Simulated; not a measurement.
## Hypothetical rock salt PdGe, response to strain

The parent structure is PdGe in the rock salt structure (space group Fm-3m, No. 225; a = 5.166 Å; a hypothetical phase, not in the database extracts checked). Axes: x, y, z lie along the cube axes.

Strains are applied to the cell and any free atomic positions relax; under biaxial strain the out-of-plane vector relaxes too; under stress the whole cell relaxes.

Level of theory: r2SCAN (plane waves to 500 eV, PAW, no spin-orbit coupling).

Candidates:
(a) tensor shear ε_yz = +0.73 %
(b) biaxial strain +2.34 %, plane normal [001], relaxed out of plane
(c) biaxial strain −1.71 %, plane normal [110], relaxed out of plane
(d) uniaxial strain ε_xx = +3.46 %
(e) uniaxial stress, 5 GPa tension along z

Notes on the quantities. energy relative to the base: free energy F.

### Question
Order them by energy relative to the base, lowest first.

### Answer
(a) tensor shear ε_yz = +0.73 % (-0.2 meV/atom), (c) biaxial strain −1.71 %, plane normal [110], relaxed out of plane (+1.0 meV/atom), (b) biaxial strain +2.34 %, plane normal [001], relaxed out of plane (+8.8 meV/atom), (d) uniaxial strain ε_xx = +3.46 % (+9.5 meV/atom), (e) uniaxial stress, 5 GPa tension along z (+16 meV/atom)

Without a gap, meshes like the base's 16×16×16 leave anisotropic stresses uncertain by several tenths of a GPa, and small strain energies with them. The negative energy of (a) hints that the cubic parent, held by symmetry, is no minimum against this shear, but 0.2 meV/atom is too small to settle it on this mesh. Stability under load was not tested beyond the relaxation. All final runs are without spin polarisation.

The program is an electronic-structure code.
